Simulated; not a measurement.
(Al,In)As: AlInAs2

A 64-atom cell of (Al,In)As started in the zinc blende structure, site fractions Al 0.500, In 0.500, short-range order -0.21 among the nearest mixed sites of the first mixed sublattice (0 is random, a negative value favours unlike neighbours), space group P1 at the end.

The mixing enthalpy is taken against the end members in the zinc blende type, relaxed in the same cell and mesh.

The numbers are results of PBE (plane waves to 420 eV, PAW), not measurements. No spin–orbit coupling; PBE gaps are too small against experiment. Its k-point mesh 2×2×2 shifted by 0.5, 0.5, 0.5, Fermi–Dirac width 0.01 eV.

The volume per atom comes out as 26.30 Å³ and the Al–As bonds (within 1.22 times the sum of covalent radii) comes out as 2.499 Å on average, from 2.469 to 2.541 (64). The As–In bonds (within 1.22 times the sum of covalent radii) is 2.657 Å on average, from 2.625 to 2.702 (64) and the mixing enthalpy per site of the mixed sublattice comes out as 26 meV. The departure of the mean lattice parameter from Vegard's line is -0.2 % and the PBE gap over the mesh and listed points off it comes out as 0.50 eV.

```xyz
64
Lattice="11.9090 -0.0005 -0.0008 -0.0005 11.8916 0.0019 -0.0008 0.0019 11.8851" Properties=species:S:1:pos:R:3 pbc="T T T"
Al     5.9521     0.0032     0.0075
In     8.9064     3.0021     0.0007
In     8.9293    -0.0232     2.9986
Al    -0.0053    -0.0311     0.0176
In     3.0040     2.9704     0.0272
Al     5.9840     5.9526    -0.0303
In     8.9303     8.8917    -0.0240
In     2.9811     0.0222     2.9924
Al     5.9347     2.9433     2.9633
In     8.9322     5.9718     2.9427
Al     5.9586    -0.0038     5.9481
In     8.9062     2.9416     5.9402
In     8.9083    -0.0489     8.8869
Al    -0.0268     5.9728     0.0147
In     2.9734     8.9186     0.0008
Al     0.0337     2.9454     2.9739
In     2.9777     5.9196     2.9442
Al     5.9755     8.9487     2.9761
Al     0.0008    -0.0237     5.9119
Al     3.0003     2.9148     5.9166
In     5.9789     5.9464     5.9708
Al     8.9312     8.9539     5.9685
In     3.0001    -0.0044     8.8910
Al     5.9465     2.9741     8.9125
Al     8.9059     5.9986     8.9375
Al    -0.0369     8.9422     2.9705
In    -0.0276     5.9733     5.9388
In     2.9789     8.9734     5.9436
In    -0.0004     2.9704     8.9141
In     3.0069     5.9486     8.9382
Al     6.0128     8.9236     8.9188
Al    -0.0494     8.9232     8.9153
As     7.3072     1.4723     1.4963
As    10.5707     4.4606     1.5032
As    10.5587     1.4868     4.4632
As     1.3619     1.4688     1.4696
As     4.6388     4.4641     1.4695
As     7.2977     7.4414     1.4755
As    10.5303    10.3918     1.4734
As     4.5503     1.5367     4.5256
As     7.3830     4.3775     4.3567
As    10.3794     7.6045     4.4489
As     7.2980     1.4755     7.4360
As    10.2955     4.5402     7.5082
As    10.4633     1.3847    10.4719
As     1.3289     7.4402     1.5055
As     4.5970    10.4247     1.4988
As     1.5075     4.3077     4.4716
As     4.5236     7.5136     4.3844
As     7.3785    10.3386     4.5550
As     1.4910     1.4654     7.2646
As     4.4353     4.3005     7.4257
As     7.5452     7.5245     7.5057
As    10.4882    10.3489     7.3458
As     4.6026     1.4870    10.4088
As     7.3754     4.5509    10.3021
As    10.4757     7.3538    10.3303
As     1.3475    10.4033     4.4351
As     1.4408     7.5215     7.5154
As     4.6363    10.3911     7.4367
As     1.4285     4.5453    10.5024
As     4.6292     7.4472    10.3897
As     7.3041    10.4101    10.4226
As     1.3409    10.4135    10.3839
```
